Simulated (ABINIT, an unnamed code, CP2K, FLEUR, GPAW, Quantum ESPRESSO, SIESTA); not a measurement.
## BN (P6_3mc, 4 atoms in the cell) computed with different codes at matched settings

Self-consistent single point, at a second geometry (lattice scaled by 0.98). First geometry:

```xyz
4
Lattice="2.5131 0.0000 0.0000 -1.2565 2.1764 0.0000 0.0000 0.0000 4.1592" Properties=species:S:1:pos:R:3 pbc="T T T"
B      1.2565     0.7255     4.1581
B      0.0000     1.4509     2.0784
N      1.2565     0.7255     2.6007
N      0.0000     1.4509     0.5211
```

Shared settings, as the unnamed code writes them: kpoints.mp_grid.grid = 10 10 6; scf.occupations.method = fermi_dirac; scf.occupations.width = 0.05 eV. Potentials and cutoffs stand in the table.

```csv
code,model,ΔF from the first geometry (meV/atom),pressure (GPa),largest force (eV/Å),cutoff
FLEUR,"PBE, all-electron FLAPW (FLEUR), scalar-relativistic valence",76.7,–,0.079,Kmax 4.5 1/bohr
Quantum ESPRESSO,"PBE, SSSP 1.1.2 efficiency (PBE) pseudopotentials",68.1,47.94,0.070,45 Ry
GPAW,"PBE, GPAW PAW datasets PBE (gpaw-data 1.0.1)",71.2,–,0.076,950 eV
ABINIT,"PBE, PAW (JTH v2.0 PBE PAW)",70.9,49.42,0.079,26 Ha
CP2K,"PBE, GPW, DZVP-MOLOPT-SR-GTH basis, GTH-PBE potentials (GTH_POTENTIALS)",73.1,50.73,–,grid 400 Ry
unnamed code,"PBE, PAW files",70.0,48.46,0.073,default
SIESTA,"GGA PBE, numerical atomic orbitals DZP, PseudoDojo PBE standard norm-conserving potentials (rewritten from UPF to PSML)",72.8,50.72,0.113,grid 300 Ry
```

For the unnamed code (by 0.5 GPa) the energy change implies a higher mean pressure, against the two pressures, than for the other programs: a sign of finite-basis (Pulay) stress.

A dash marks a value that a program does not give, or that is left out as unsure.

The spread over the programs that give each value: ΔF from the first geometry within 8.6 meV/atom; pressure within 2.79 GPa; largest force within 0.043 eV/Å.

CP2K and SIESTA use small atom-centred bases, whose incompleteness enters pressures, forces and empty levels differently from a plane-wave cutoff. FLEUR treats all electrons, but the usual bases taken here (sphere radii, linearisation, local orbitals, empty states) were not tested for convergence, so the values are no reference for the others. The unnamed code's pressure is given at a fixed set of plane waves, as the other plane-wave codes print theirs; with its correction for the finite basis it is 49.06 GPa (the shift of 0.61 GPa shows how far the cutoff is from converged). The pressure of GPAW is left out: its cutoff lies under the one at which its stress was checked. In the pressure, CP2K (by 2.27) and SIESTA (by 2.26) lie more than 1 GPa from the median of the plane-wave programs.

This mesh misses zone-boundary points where a band edge of such crystals can lie, so no gaps are given.

The starting cell comes from a database of computed structures (which also holds hypothetical and non-ambient phases and stackings), without a prior relaxation at this level. Its lattice was rescaled by a random factor within 2.5 % of one. For this run, on top of that: lattice scaled by 0.98.

Keys are those of the unnamed code.
